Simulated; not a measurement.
Nb₂C (P-3m1, No. 164, 3 atoms in the cell; start mp-2318): properties by level of theory

```json
[
 {"level (code)": "PBE", "lattice constant a (Å)": "3.138", "c axis length (Å)": "4.988"},
 {"level (code)": "PBE-D3(BJ)", "lattice constant a (Å)": "3.108", "c axis length (Å)": "4.938"},
 {"level (code)": "PBE-D4", "lattice constant a (Å)": "3.122", "c axis length (Å)": "4.958"}
]
```

Caveats: the relaxation could not lower the start's symmetry, so the cell can be a saddle point above a distorted one (PBE, PBE-D3(BJ), PBE-D4). The program's density-functional and Hartree–Fock values are scalar-relativistic unless marked +SOC, with PAW data made under PBE.

Static lattice: no zero-point or thermal effects.

A start named mp-… is a Materials Project structure, which need not be a measured phase.

The program is a code for electronic structure.
